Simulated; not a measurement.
Consider ZnO in the wurtzite structure (space group P6_3mc, No. 186; a = 3.2352 Å, c = 5.2114 Å).

The other end (x = 1) is ZnS in the wurtzite structure (space group P6_3mc, No. 186): 19.59 Å³/atom, gap 2.78 eV.

All numbers come from an electronic-structure code, r2SCAN, PAW, cutoff 500 eV, without spin-orbit coupling.

Base values:

The valence-band top at Γ is 0.00, 0.00, -0.10 eV.

One thing is altered: S replaces 83.3 % of the O, ordered in a cell of 12 atoms (starting symmetry P31m) and fully relaxed.

Starting cell:

```xyz
12
Lattice="0.0000 0.0000 -6.0296 -5.6147 -3.2416 0.0000 0.0000 6.4833 0.0000" Properties=species:S:1:pos:R:3 pbc="T T T"
Zn    -3.7431    -2.1611    -6.0151
Zn     0.0000     4.3222    -6.0151
Zn    -1.8716     1.0805    -6.0151
Zn     0.0000     2.1611    -3.0003
Zn    -1.8716    -1.0805    -3.0003
Zn    -3.7431     2.1611    -3.0003
S     -3.7431    -2.1611    -2.2745
O      0.0000     4.3222    -2.2745
S     -1.8716     1.0805    -2.2745
S      0.0000     2.1611    -5.2893
S     -1.8716    -1.0805    -5.2893
S     -3.7431     2.1611    -5.2893
```

Q: What happens to the mixing energy and valence-band top at Γ?

A: The mixing energy comes out as +37 meV/atom; the valence-band top at Γ (three highest levels, from the VBM) becomes 0.00, 0.00, -0.26 eV (base: 0.00, 0.00, -0.10 eV).

These are small ordered cells, not random alloys; other orderings at the same x differ. No phonon test of stability was made.
